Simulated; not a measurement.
The starting structures come from a database of crystals and need not be the phases stable at ambient conditions.

 Where the default PAW files enter, the runs use the earlier of the program's two default sets.

By PBEsol, the system below comes out a metal.

# Open channels of Au (Im-3m, bcc (W type), not sure to be the ambient phase, 1 atom a cell, 18.2 Å³ an atom, -9 GPa at this level) against energy

Method: PBEsol (plane waves, PAW).

Direction: normal of (001); mesh across the current 28×28; rigid bands, no spin-orbit coupling.

```
E − E_F (eV)  G/A, both spins (10¹⁵ S/m²)
------------  ---------------------------
-1.4                                 0.78
-1.2                                  ___
-1.0                                 0.79
-0.8                                  ___
-0.6                                 0.86
-0.4                                  ___
-0.2                                  ___
0.0                                  0.94
0.2                                  0.94
0.4                                  0.96
0.6                                  0.97
0.8                                  0.95
1.0                                  0.98
1.2                                  0.96
1.4                                  0.95
```

Task: Fill in the missing entries.

Result: 
- -1.2, G/A, both spins (10¹⁵ S/m²): 0.74
- -0.8, G/A, both spins (10¹⁵ S/m²): 0.81
- -0.4, G/A, both spins (10¹⁵ S/m²): 0.89
- -0.2, G/A, both spins (10¹⁵ S/m²): 0.92
